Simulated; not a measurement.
Take Hg4Pt (space group Im-3m, No. 229; a = 6.230 Å) as the base.

The change: full substitution Pt → Si, then cell and atoms are relaxed.

Levels (PAW): PBEsol (420 eV, no spin-orbit coupling); PBEsol+SOC (420 eV, with spin-orbit coupling).

The geometry is relaxed with PBEsol.

```
Quantity          Result
---------------  -------
PBEsol pressure  0.0 GPa
```

**Question.** How does going to PBEsol+SOC change the pressure?

**Answer.** The pressure goes from zero to -1.3 GPa.

Single points use the geometry relaxed with PBEsol. Differences between runs with and without spin-orbit coupling are approximate. No phonon test of stability was made. As relaxed here, Hg4Si is a hypothetical phase, not in the database extracts checked. The runs without spin-orbit coupling are not spin-polarised.
